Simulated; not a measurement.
Consider the formation energy of TiB2 (P6/mmm) from the elements. Reaction: 2 B (R-3m) + Ti (hcp) → TiB2 (P6/mmm). Negative: the products are lower in energy. The value is per atom of the solid.

TiB2 (P6/mmm), 3 atoms in the cell; spin state with PBE: run without spin, k-point mesh 12×12×10 on the run's own vectors.
Space group P6/mmm (No. 191); a = 3.0320 Å, b = 3.0320 Å, c = 3.2247 Å, α = 90.00°, β = 90.00°, γ = 120.00°

```tsv
atom	site	symmetry	x	y	z
Ti	1a	6/mmm	0.0000	0.0000	0.0000
B	2d	-6m2	0.3333	0.6667	0.5000
```

B (R-3m), 12 atoms in the cell, k-point mesh 8×8×8 on the run's own vectors. Conventional cell: a = 4.899 Å, b = 4.899 Å, c = 12.546 Å, α = 90.00°, β = 90.00°, γ = 120.00°.

Ti (hcp, P6₃/mmc), 2 atoms in the cell; spin state with PBE: run without spin, k-point mesh 24×24×14 on the run's own vectors. Conventional cell: a = 2.9399 Å, b = 2.9399 Å, c = 4.6538 Å, α = 90.00°, β = 90.00°, γ = 120.00°.

Plane-wave PAW calculations with the program, its default PAW set, cutoff 420 eV. The structures are at rest with PBE. Neutral cells; Fermi-Dirac smearing of at most 0.10 eV in the solids, energies taken to zero width. A dispersion term (D3(BJ), or D4 for r2SCAN) was computed beside these levels and is taken off wherever the name lacks it. Nuclei at rest; no vibrational terms. No structure search was made; lower ones may exist.

Q: What is the computed value (PBE)?

A: -1.07 eV/atom, for 2 B (R-3m) + Ti (hcp) → TiB2 (P6/mmm).
